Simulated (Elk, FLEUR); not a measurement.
# One structure in several programs: Gd (R-3m, 3 atoms in the cell)

Self-consistent single point.

```yaml
crystal:
  lattice:
    - [1.82485, 1.05358, 8.90239]
    - [-1.82485, 1.05358, 8.90239]
    - [0.00000, -2.10716, 8.90239]
  atoms:
    - { symbol: Gd, position: [0.00000, 0.00000, 0.00000], spin: 7.0 }
    - { symbol: Gd, position: [0.22291, 0.22291, 0.22291], spin: 7.0 }
    - { symbol: Gd, position: [0.77709, 0.77709, 0.77709], spin: 7.0 }
```
(The spins are starting values, not results.)

All programs got the same cell, k-point mesh and kind of occupations, and the same starting moments (in FLEUR's words: jspins = 2; fermiSmearingEnergy = 0.00367493 Htr; mesh (inpgen div1-3) = 6 6 6); potentials, basis and cutoffs are each program's usual ones.

```json
[
 {"code": "FLEUR", "model": "PBEsol, all-electron FLAPW (FLEUR), scalar-relativistic valence", "size of the net moment (μB/atom)": "7.47", "cutoff": "Kmax 3.8 1/bohr"},
 {"code": "Elk", "model": "PBEsol, all-electron FP-LAPW, Elk's shipped species files, default APW+lo basis", "size of the net moment (μB/atom)": "7.50", "cutoff": "rgkmax 7"}
]
```

The two programs give nearly the same size of the net moment.

The starting cell comes from a database of computed structures (which also holds hypothetical and non-ambient phases and stackings), without a prior relaxation at this level. On FLEUR's run: Spin-orbit coupling is off. The magnetic order is the one reached from the typed start; others were not searched systematically. With U or open f shells several self-consistent states can exist. The f electrons are in the valence without U or exact exchange, which can misplace them near the Fermi level. Spin-orbit terms, which matter for f shells, are left out. Values depend on the basis (sphere radii, cutoffs, local orbitals), which need not be converged.

Question: Why do the programs differ, and what cannot be compared?

Answer: Both programs treat all electrons, so pseudopotentials play no part. The small difference can come from what each basis and cutoff leave unconverged, and from details of each program's method. Total energies and Fermi levels also depend on each program's conventions, so they are not compared here. The usual bases taken here (sphere radii, linearisation, local orbitals, empty states) were not tested for convergence, so neither value is a reference for the other. Site moments depend on each program's spheres or projections; the total moment of the cell does not.

Left out of this page: unnamed code (with a known weakness of the program); Quantum ESPRESSO (stopped by limits of time or memory).
